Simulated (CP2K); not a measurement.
A short convergence ladder for Te (C2, 3 atoms in the cell)

```
Te
1.0
    4.43770     0.00000     0.00000
   -2.21885     3.84316     0.00000
    0.00000     0.00000     5.90035
Te
3
Direct
  0.00000   0.26300   0.66667
  0.74827   0.74827   0.00000
  0.26300   0.00000   0.33333
```

Base method: LDA (Pade form), GPW, DZVP-MOLOPT-SR-GTH basis, GTH-PADE potentials (GTH_POTENTIALS) (CP2K 2026.2).

Base settings: CUTOFF = 400 Ry; REL_CUTOFF = 50 Ry; SMEAR/METHOD = FERMI_DIRAC; ELECTRONIC_TEMPERATURE = 232.09 K; KPOINTS/SCHEME = MONKHORST-PACK 3 3 2; GAMMA_CENTERED = T; XC_FUNCTIONAL = PADE; Te/BASIS_SET = DZVP-MOLOPT-SR-GTH; Te/POTENTIAL = GTH-PADE-q6; METHOD = GPW.

**The width of Fermi-Dirac smearing**

The mesh stays at the base's, so the ladder's end is converged at best in this setting alone.

Narrow widths need finer meshes than wide ones, so the last steps can hold mesh noise.

Only energies are tabulated.

```csv
ELECTRONIC_TEMPERATURE,free energy less the last step's (meV/atom),energy extrapolated to zero width less the last step's (meV/atom)
11604.5 K,-890.92,58.72
5802.26 K,-179.63,34.62
2320.9 K,-17.64,-1.12
1160.45 K,0.00,0.00
```

Widest ELECTRONIC_TEMPERATURE that holds the free energy within 5 meV/atom: not settled: the last two steps still differ by 18 meV/atom, over half the tolerance, so the ladder does not show it.

Widest ELECTRONIC_TEMPERATURE that holds the energy extrapolated to zero width within 2 meV/atom: not settled: the last two steps still differ by 1.1 meV/atom, over half the tolerance, so the ladder does not show it.

The extrapolation to zero width removes most of the smearing's effect on the energy.

On the base run: the starting cell has typed, rounded lattice constants, without a prior relaxation at this level. Its lattice was rescaled by up to half a per cent. One atom was moved a little off its site on purpose. Values carry the incompleteness of an atom-centred basis.
